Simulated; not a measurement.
InSb under a change: tensor shear ε_xy = −0.80 %

Consider InSb in the rock salt structure (space group Fm-3m, No. 225; a = 6.088 Å). Axes: x, y, z lie along the cube axes.

Modification: tensor shear ε_xy = −0.80 % (engineering shear γ = -0.0160), atoms relaxed at fixed cell.

Calculations: r2SCAN/PAW, without spin-orbit coupling. Γ-centred 13×13×13 mesh, Fermi–Dirac width 0.05 eV.

```json
[
 {"quantity": "space group", "base": "Fm-3m (No. 225)", "changed": "Immm (No. 71)", "shift": "–"},
 {"quantity": "shortest interatomic distance", "base": "3.044 Å", "changed": "3.044 Å", "shift": "0.000 Å"},
 {"quantity": "energy relative to the base (free energy F)", "base": "0 meV/atom", "changed": "+0.2 meV/atom", "shift": "+0.2 meV/atom"},
 {"quantity": "pressure", "base": "0.0 GPa", "changed": "0.0 GPa", "shift": "0.0 GPa"},
 {"quantity": "band gap", "base": "zero", "changed": "zero", "shift": "–"},
 {"quantity": "stress (xx, yy, zz, yz, xz, xy; compression positive) (rough)", "base": "–", "changed": "(0.0, 0.0, 0.0, 0.0, 0.0, 0.1) GPa", "shift": "–"}
]
```

Values marked rough: for a metal this mesh leaves anisotropic stresses uncertain by several tenths of a GPa. Relaxations can't break the symmetry they start with, and stability was not tested. This is not the ambient-pressure structure of InSb.
